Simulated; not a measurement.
Cubic perovskite BaMoO3 was calculated with r²SCAN (PAW).

Numerical settings: plane-wave cutoff 560 eV, 14×14×14 k mesh, Fermi–Dirac smearing 0.05 eV, no spin polarisation, scalar-relativistic PAW data made under PBE.

Pressure at four volumes; x = ln(V/13.171 Å³). One pressure is withheld.

```
V (Å³/atom)        x  P (GPa)
-----------  -------  -------
12.380       -0.0619    13.79
13.171        0.0000     0.00
13.698        0.0392    -6.95
13.961        0.0583        ?
```

**Question.** Pass a parabola P(x) through the three rows shown, estimate the bulk modulus and its pressure derivative near zero pressure, and predict the withheld pressure.

**Answer.** Slopes between the rows: (0.00 − (13.79))/(0.0000 − (-0.0619)) = -222.78 and (-6.95 − (0.00))/(0.0392 − (0.0000)) = -177.30 GPa. Their difference over the span 0.1011 is c = 45.48/0.1011 = 449.9 GPa, so P(x) = 13.79 + (-222.78)(x − (-0.0619)) + 449.9 (x − (-0.0619))(x − (0.0000)). At the middle row B = −dP/dx = −[-222.78 + 449.9 × 0.0619] = 194.9 GPa, and B′ = dB/dP = 2c/B = 4.6. At x = 0.0583 the parabola gives -9.84 GPa; the run gives -9.88 GPa. The Birch–Murnaghan fit to the energies at all volumes has B0 = 194 GPa and B′ = 4.6.

Note: the run has no spin polarisation, so it can have missed a magnetic state; the relaxation could not lower the start's symmetry, so the cell can be a saddle point above a distorted one; functionals without U or exact exchange can leave correlated insulators metallic, so the missing gap need not be real.

Spin–orbit coupling is not included; it can open a gap where bands touch, and shift volumes and moduli.
